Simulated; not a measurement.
We consider MgO₂H₂ (P-3m1, No. 164), described by r²SCAN (PAW).

Run with plane-wave cutoff 560 eV, 12×12×8 k mesh (along the axes of the cell as run), Fermi–Dirac smearing 0.01 eV, scalar-relativistic PAW data made under PBE.

On both sides of the equilibrium volume: at 7.851 Å³/atom the pressure is 1.02 GPa and the direct gap at Γ 5.318 eV; at 8.171 Å³/atom they are -0.86 GPa and 5.071 eV. The fitted bulk modulus is 46.4 GPa.

### Question
Work out the volume deformation potential of this gap and its pressure coefficient, in two ways.

### Answer
a_V = dE_g/d ln V = (5.071 − 5.318)/ln(8.171/7.851) = -6.18 eV. Since dP = −B d ln V, dE_g/dP = −a_V/B = 133 meV/GPa. Straight from the pressures: (5.318 − 5.071)/(1.02 − (-0.86)) = 131 meV/GPa. At this level and over this range the gap at Γ widens under pressure.

Note: the bulk modulus comes from volumes at which shape and atoms were relaxed.

The program is an electronic-structure code.
